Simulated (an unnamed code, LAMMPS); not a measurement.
**Crystalline C (diamond), 1728 atoms, one frame of classical dynamics at 1200 K, cell scaled from the potential's lattice parameter to the PBE one and held**

Cell 21.43 × 21.43 × 21.43 Å, C1728, 1728 atoms. Prepared with Erhart-Albe potential (SiC_Erhart-Albe.tersoff) run with LAMMPS: 30 ps at 1200 K at fixed volume, last frame. 

Reference forces: PBE, support functions at accuracy medium on the grid of 420 eV in the unnamed code, root mean square 1.733 eV/Å, very roughly 18 core-hours. Code of the cheap level: LAMMPS.

```
level                                                                 force error, rms (eV/Å)  slope of its forces against PBE's
--------------------------------------------------------------------  -----------------------  ---------------------------------
classical potential, Erhart-Albe potential (SiC_Erhart-Albe.tersoff)                      [?]                               1.48
```

Q: Fill in the missing entries.

A: 
- classical potential, Erhart-Albe potential (SiC_Erhart-Albe.tersoff), force error, rms (eV/Å): 0.897
